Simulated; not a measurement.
# CsSnI3, response to strain

The parent structure is CsSnI3 in the cubic perovskite structure (space group Pm-3m, No. 221).

```
CELL_PARAMETERS angstrom
      6.22511     0.00000     0.00000
      0.00000     6.22511     0.00000
      0.00000     0.00000     6.22511
ATOMIC_POSITIONS crystal
  Cs 0.00000 0.00000 0.00000
  Sn 0.50000 0.50000 0.50000
  I  0.00000 0.50000 0.50000
  I  0.50000 0.50000 0.00000
  I  0.50000 0.00000 0.50000
```

Cartesian axes are those of the cell as printed.

Strains are applied to the cell and any free atomic positions relax; under biaxial strain the out-of-plane vector relaxes too.

The values are results of r2SCAN, no SOC, earlier PAW set, not measurements.

Notes on the quantities. pressure: mean of the normal stresses, compression positive.

| variant | band gap | gap character | pressure |
|---|---|---|---|
| base | 0.46 eV | direct at R | 0.00 GPa |
| biaxial strain +1.25 %, plane normal [110], relaxed out of plane | 0.48 eV | direct at T | -0.24 GPa |
| isotropic strain +5.36 % | 1.09 eV | direct at R | -1.90 GPa |
| uniaxial strain ε_yy = +2.47 % | 0.47 eV | direct at A | -0.38 GPa |

With I present, leaving out spin-orbit coupling can change the band edges. Whether these cells are dynamically stable was not tested. Many cubic perovskites are stable only at high temperature; tilts and polar distortions were not tested. Labels are those of the standard path for the cell's own space group.
